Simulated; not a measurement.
The parent structure is GaSb in the zinc blende structure (space group F-43m, No. 216; a = 6.1335 Å).

One thing is altered: full substitution Ga → In, then cell and atoms are relaxed.

Levels (PAW, earlier PAW set): r2SCAN (500 eV, no SOC); HSE06 (420 eV, no SOC); HSE06+SOC (420 eV, noncollinear with spin-orbit coupling).

One geometry, relaxed with r2SCAN, under each level:

```
level        band gap
---------  ----------
r2SCAN           zero
HSE06      (withheld)
HSE06+SOC        zero
```

**Question.** Give the withheld HSE06 results.

**Answer.** 
- HSE06, band gap: 0.25 eV

Single points use the geometry relaxed with r2SCAN. The hybrid gap comes from the SCF mesh plus the semilocal run's edge points and a few special points and is an upper bound. The spin-orbit shifts are approximate. Spin-orbit coupling, missing from the scalar runs, can matter with Sb. Stability against distortions was not tested. The runs without spin-orbit coupling are not spin-polarised. Gaps under 0.05 eV, about the width of the smearing, are given as zero. A zero or small gap of InSb can be the functional's error rather than a property of the material.
